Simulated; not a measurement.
# Input and output of a self-consistent single point for CsPbI3 (Pnma, 20 atoms in the cell) (unnamed code)

Method: PBE, PAW files (plane waves; the unnamed code).

The input file:

Unnamed-code input:
```yaml
# CsPbI3
crystal:
  lattice:
    - [10.65045000, 0.00000000, 0.00000000]
    - [0.00000000, 4.84714000, 0.00000000]
    - [0.00000000, 0.00000000, 18.03120000]
  atoms:
    - { symbol: Cs, position: [0.08128000, 0.75000000, 0.67212000] }
    - { symbol: Cs, position: [0.91872000, 0.25000000, 0.32788000] }
    - { symbol: Cs, position: [0.41872000, 0.25000000, 0.17212000] }
    - { symbol: Cs, position: [0.58128000, 0.75000000, 0.82788000] }
    - { symbol: Pb, position: [0.16185000, 0.25000000, 0.93922000] }
    - { symbol: Pb, position: [0.83815000, 0.75000000, 0.06078000] }
    - { symbol: Pb, position: [0.33815000, 0.75000000, 0.43922000] }
    - { symbol: Pb, position: [0.66185000, 0.25000000, 0.56078000] }
    - { symbol: I, position: [0.33721000, 0.75000000, 0.00204000] }
    - { symbol: I, position: [0.66279000, 0.25000000, 0.99796000] }
    - { symbol: I, position: [0.16279000, 0.25000000, 0.50204000] }
    - { symbol: I, position: [0.83721000, 0.75000000, 0.49796000] }
    - { symbol: I, position: [0.02927000, 0.25000000, 0.11231000] }
    - { symbol: I, position: [0.97073000, 0.75000000, 0.88769000] }
    - { symbol: I, position: [0.47073000, 0.75000000, 0.61231000] }
    - { symbol: I, position: [0.52927000, 0.25000000, 0.38769000] }
    - { symbol: I, position: [0.29632000, 0.25000000, 0.78731000] }
    - { symbol: I, position: [0.70368000, 0.75000000, 0.21269000] }
    - { symbol: I, position: [0.20368000, 0.75000000, 0.28731000] }
    - { symbol: I, position: [0.79632000, 0.25000000, 0.71269000] }
basis:
  ecutwfc: 420.0 eV
kpoints:
  mp_grid: { grid: [2, 3, 1] }
hamiltonian:
  xc: pbe
  pseudopotentials: { paw: { folder: ./paw }, kind: paw }
scf:
  occupations: { method: fixed }
output:
  forces: true
  eigenvalues: true
  stress: true
```

Output, abridged:

```
WARN dft: RAYON_NUM_THREADS=1 ignored (pool sized by the plan → 1); use --threads N
Pseudopotentials: kind: paw
Pseudopotential: Cs, paw, valence charge 9
Pseudopotential: Pb, paw, valence charge 14
Pseudopotential: I, paw, valence charge 17
Crystal: 20 atoms, lattice volume = 930.847 Å³
Basis set: ecut = 420 eV, 18143 PW (Γ), exchange–correlation on 144×72×250 points (8 copies of the dense FFT grid, shifted against one another)
Bands: 178, of which v1, the nominal top of the filled ones, is band 148 counted from 1 (147 counted from 0)
Symmetry: 8 space group operations
Space group: Pnma (ITA 62), of the structure as read, at distance tolerance 9.8e-5 Å
k-points: 4 of 6
Initial density: superposition of atomic densities (chi_scale 0.1, normalization cell, long waves kept (reshape's long-wave potential 0.14 eV rms))
Initial wavefunctions: pseudopotential atomic-orbital guess
Eigensolver: davidson
Functional: x = pbe(κ = 0.804, μ = 0.2195149727645171), c = pbe(β = 0.06672455060314922)
SCF iter   1: F=—  HF=-160504.575855 eV  |F-HF|=—  |Δ(HF+E_count)|=         —  Δρ=2.23e-2  dr2=2.51e1  ethr=3.10e-3  ⟨swp⟩=5.8  Hψ=2299  notcnv=0  defer=107
all-band conjugate gradients solve this SCF's bands
preconditioner: auto → Resta (q_TF=auto, 2.254 Å⁻¹)
SCF iter   2: F=—  HF=-160497.666311 eV  |F-HF|=—  |Δ(HF+E_count)|=    6.91e0  Δρ=1.03e-2  dr2=3.77e0  ethr=3.10e-3  ⟨swp⟩=4.0  Hψ=1074  notcnv=0  defer=105
SCF iter   3: F=—  HF=-160496.230685 eV  |F-HF|=—  |Δ(HF+E_count)|=    1.44e0  Δρ=3.54e-3  dr2=3.98e-1  ethr=1.28e-3  ⟨swp⟩=3.2  Hψ=1058  notcnv=0  defer=110
SCF iter   4: F=—  HF=-160496.104236 eV  |F-HF|=—  |Δ(HF+E_count)|=   1.26e-1  Δρ=1.29e-3  dr2=2.89e-2  ethr=1.35e-4  ⟨swp⟩=4.0  Hψ=988  notcnv=0  defer=112
SCF iter   5: F=—  HF=-160496.107796 eV  |F-HF|=—  |Δ(HF+E_count)|=   3.56e-3  Δρ=4.48e-4  dr2=3.59e-3  ethr=9.75e-6  ⟨swp⟩=3.2  Hψ=1430  notcnv=0  defer=112
SCF iter   6: F=—  HF=-160496.107752 eV  |F-HF|=—  |Δ(HF+E_count)|=   4.44e-5  Δρ=1.39e-4  dr2=2.96e-4  ethr=1.21e-6  ⟨swp⟩=2.0  Hψ=1211  notcnv=0  defer=112
SCF iter   7: F=—  HF=-160496.108105 eV  |F-HF|=—  |Δ(HF+E_count)|=   3.54e-4  Δρ=3.36e-5  dr2=2.03e-5  ethr=9.98e-8  ⟨swp⟩=2.0  Hψ=867  notcnv=0  defer=112
SCF iter   8: F=—  HF=-160496.108108 eV  |F-HF|=—  |Δ(HF+E_count)|=   2.68e-6  Δρ=1.27e-5  dr2=2.54e-6  ethr=6.85e-9  ⟨swp⟩=2.0  Hψ=1203  notcnv=0  defer=112
SCF iter   9: F=—  HF=-160496.108112 eV  |F-HF|=—  |Δ(HF+E_count)|=   4.36e-6  Δρ=3.75e-6  dr2=2.41e-7  ethr=8.57e-10  ⟨swp⟩=2.0  Hψ=1123  notcnv=0  defer=112
SCF iter  10: F=-160496.108113 eV  HF=-160496.108113 eV  |F-HF|=1.05e-9  |Δ(HF+E_count)|=   3.07e-7  Δρ=1.28e-6  dr2=2.75e-8  ethr=3.38e-11  ⟨swp⟩=22.5  Hψ=5453  notcnv=0
SCF 1 converged in 10 iterations: F = -160496.108113 eV  dr2 = 2.75e-8
SCF converged after 10 iterations
Free energy (F): -160496.108113 eV
Harris-Foulkes:  -160496.108113 eV  (|F-HF|=1.05e-9)
Internal energy: -160496.108113 eV  (E = F + TS)
E sigma→0 (E₀):  -160496.108113 eV
Fermi energy:    4.148853 eV
--- Per-component energies (eV) ---
  E_band       = -5367.043469
  E_kinetic    = 3647.603433
  E_local      = -35992.791655  (includes V_loc(G=0)·N_el)
  E_nonlocal   = 2696.917959
  E_hartree    = 15876.559204
  E_xc         = -2840.038640
  E_vxc        = -2437.860105  (∫ρ·V_xc dr)
  E_paw        = -119208.767135  (= ΣΔE_a)
  E_vpaw       = -5033.994209  (= ΣTr[D̂ρ^β])
  E_aug_tail   = -0.029924  (compensation charges beyond the density's cutoff)
  E_ewald      = -24675.561354
  E_smearing   = -0.000000  (= −TS)
  E_closure    = 0.000000  (closes the sum)
  Σ components = -160496.108113   (vs F -160496.108113, Δ=0.00e0)
--- Forces (eV/Å), atoms counted from 1 ---
  atom   1  Cs    -0.00811834     0.00000000     0.00276747
  atom   2  Cs     0.00811834     0.00000000    -0.00276747
  atom   3  Cs     0.00811834     0.00000000     0.00276747
  atom   4  Cs    -0.00811834     0.00000000    -0.00276747
  atom   5  Pb    -0.03360295     0.00000000     0.04194824
  atom   6  Pb     0.03360295     0.00000000    -0.04194824
  atom   7  Pb     0.03360295     0.00000000     0.04194824
  atom   8  Pb    -0.03360295     0.00000000    -0.04194824
  atom   9  I      0.01554819    -0.00000000     0.00446175
  atom  10  I     -0.01554819    -0.00000000    -0.00446175
  atom  11  I     -0.01554819    -0.00000000     0.00446175
  atom  12  I      0.01554819    -0.00000000    -0.00446175
  atom  13  I      0.00425256    -0.00000000    -0.01968847
  atom  14  I     -0.00425256     0.00000000     0.01968847
  atom  15  I     -0.00425256     0.00000000    -0.01968847
  atom  16  I      0.00425256     0.00000000     0.01968847
  atom  17  I      0.03055540     0.00000000    -0.04600985
  atom  18  I     -0.03055540     0.00000000     0.04600985
  atom  19  I     -0.03055540     0.00000000    -0.04600985
  atom  20  I      0.03055540     0.00000000     0.04600985
  max |Σ_I F_I| component: 1.04e-17 eV/Å
--- Stress (GPa, compression-positive) ---
        0.457094       0.000000       0.000000
        0.000000       0.467230       0.000000
        0.000000       0.000000       0.460652
  P = ⅓ Tr σ = 0.4617 GPa (4.617 kbar)
  The stress holds the Pulay correction. Without it, at fixed plane waves, as pw.x and ABINIT print it: P = 0.4519 GPa
--- Band table (eV) ---
  k-point 0: bands = ["-39.4712", "-39.4712", "-39.4712", "-39.4712", "-39.4706", "-39.4706", "-39.4706", "-39.4706", "-39.4602", "-39.4602", "-39.4602", "-39.4602", "-39.4574", "-39.4574", "-39.4574", "-39.4574", "-39.4559", "-39.4559", "-39.4559", [...]
  k-point 1: bands = ["-39.4712", "-39.4712", "-39.4712", "-39.4712", "-39.4705", "-39.4705", "-39.4705", "-39.4705", "-39.4602", "-39.4602", "-39.4602", "-39.4602", "-39.4574", "-39.4574", "-39.4574", "-39.4574", "-39.4559", "-39.4559", "-39.4559", [...]
  k-point 2: bands = ["-39.4712", "-39.4712", "-39.4712", "-39.4712", "-39.4706", "-39.4706", "-39.4706", "-39.4706", "-39.4602", "-39.4602", "-39.4602", "-39.4602", "-39.4574", "-39.4574", "-39.4574", "-39.4574", "-39.4559", "-39.4559", "-39.4559", [...]
  k-point 3: bands = ["-39.4712", "-39.4712", "-39.4712", "-39.4712", "-39.4705", "-39.4705", "-39.4705", "-39.4705", "-39.4602", "-39.4602", "-39.4602", "-39.4602", "-39.4574", "-39.4574", "-39.4574", "-39.4574", "-39.4559", "-39.4559", "-39.4559", [...]
```

The run converged in 10 iterations.

The starting cell comes from a database of computed structures (which also holds hypothetical and non-ambient phases and stackings), without a prior relaxation at this level. Spin-orbit coupling is off. The unnamed code's pressure includes its estimate of the finite-basis (Pulay) stress.

Cost on one core of a shared machine: roughly 50 s.
